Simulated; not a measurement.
Start of a relaxation of Hf 2H (hh) (hcp, the stable form at ambient conditions):

```
CELL_PARAMETERS angstrom
      3.16784     0.00000     0.00000
     -1.58392     2.74343     0.00000
      0.00000     0.00000     5.17306
ATOMIC_POSITIONS crystal
  Hf 0.00000 0.00000 0.00000
  Hf 0.33333 0.66667 0.50000
```

Level of theory: PBE (plane waves to 420 eV, PAW). Spin–orbit coupling is left out. Its k-point mesh 27×27×24, Fermi–Dirac width 0.1 eV.

Held fixed: nothing of the cell; free forces relaxed under 0.01 eV/Å.

**Question.** What does it relax into, and how much energy is released?

**Answer.** The energy falls by 0.011 eV, and the end has space group P6_3/mmc, which the start had and the run cannot lower.

```
CELL_PARAMETERS angstrom
      3.20406     0.00000     0.00000
     -1.60203     2.77480     0.00000
      0.00000     0.00000     5.07319
ATOMIC_POSITIONS crystal
  Hf 0.00000 0.00000 0.00000
  Hf 0.33333 0.66667 0.50000
```
